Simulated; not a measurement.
Structures of equal composition on the (0001) surface of wurtzite GaN (Ga plane on top): 2x2 cell from a buckled start; relaxed from the ideal Ga-terminated 1x1. The slabs share one bottom face, and each structure is named by its start. These are constructed structures in small cells; real faces may alloy, dewet or reconstruct in larger ones, and not all known structures of the face are among them. Slabs of about 14 Å, Fermi-Dirac smearing of 0.025 eV. Bottom of the slabs: H caps. Relaxed from the named starts with such symmetry as they have, on meshes of like density; energies extrapolated to zero smearing; spin only where a row says so; no spin-orbit coupling, no U. Brackets mark spin-polarised runs, whose order is one that fits the cell. Where a second, spin-polarised start was run, the lower counts.

Level of theory: r2SCAN, at the PBE geometry (plane waves to 500 eV, PAW).

Q: Rank these by energy per 1x1 cell (lowest first), as r2SCAN, at the PBE geometry gives it.

A: 2x2 cell from a buckled start (0.000 eV [spin, 1.0 μB a cell], no gap on the mesh), relaxed from the ideal Ga-terminated 1x1 (0.081 eV (like top atoms buckled by 0.7 Å) [spin, 0.9 μB a cell], no gap on the mesh). Both were run in 2x2 cells with 3 H on the 4 bottom sites. The ideal start was held to threefold symmetry as it relaxed, while the buckled start had no symmetry to keep.
